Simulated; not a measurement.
A hop of interstitial Li in BeSe (F-43m), charge state +1

Consider interstitial Li in BeSe (F-43m), charge state +1. The numbers are results of PBE, PAW (plane waves to 420 eV), not measurements.

64-site cell at the relaxed PBE lattice, the Γ point alone, smearing 0.01 eV, spin-restricted, no finite-size correction. No zero-point or tunnelling terms. The charge state is imposed; whether it is stable for some Fermi level was not computed. Sites that were not tried may lie lower.

Barriers: single points on a 2×2×2 k-point mesh shifted by half a step at the bands' geometries.

```json
[
 {"Route": "a direct jump of one Li atom", "Start site over the lowest site run (eV)": "0.00", "Hop (Å)": "2.24", "Forward barrier (eV)": "0.72", "Backward barrier (eV)": "0.52", "Neighbours at the start": "4 Be at 2.37; 6 Se at 2.60 Å", "Neighbours at the saddle": "3 Be at 2.33; 3 Se at 2.24 Å", "Saddle order": "not checked, on a symmetry element", "Forward, on the band's own sampling (eV)": "0.70"}
]
```

Paths come from nudged elastic bands with a climbing image.  A band can be held on a symmetry element, so unchecked saddle points there may be too high.
